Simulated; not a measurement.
Results of HSE06 (plane waves, PAW) for cubic perovskite TlCdF3.

Settings: plane-wave cutoff 460 eV, 6×6×6 k mesh, Fermi–Dirac smearing 0.01 eV, scalar-relativistic PAW data made under PBE.

The volume scan:

```json
[
 {"V (Å³/atom)": "16.717", "E − E_lowest (meV/atom)": "9.41"},
 {"V (Å³/atom)": "17.157", "E − E_lowest (meV/atom)": "2.16"},
 {"V (Å³/atom)": "17.725", "E − E_lowest (meV/atom)": "0.00"},
 {"V (Å³/atom)": "18.036", "E − E_lowest (meV/atom)": "1.77"},
 {"V (Å³/atom)": "18.476", "E − E_lowest (meV/atom)": "7.38"}
]
```

**Question.** What bulk modulus B0 and pressure derivative B′ does a third-order Birch–Murnaghan fit give?

**Answer.** V0 = 17.606 Å³/atom, B0 = 61.7 GPa, B′ = 4.9 (fit to the energies at full precision).

Spin–orbit coupling is not included; it can shift volumes and moduli of such heavy elements.

Computed values are for the static lattice.

The result took about 17 core-minutes (a rough figure).

The program is a quantum-chemistry and plane-wave code.
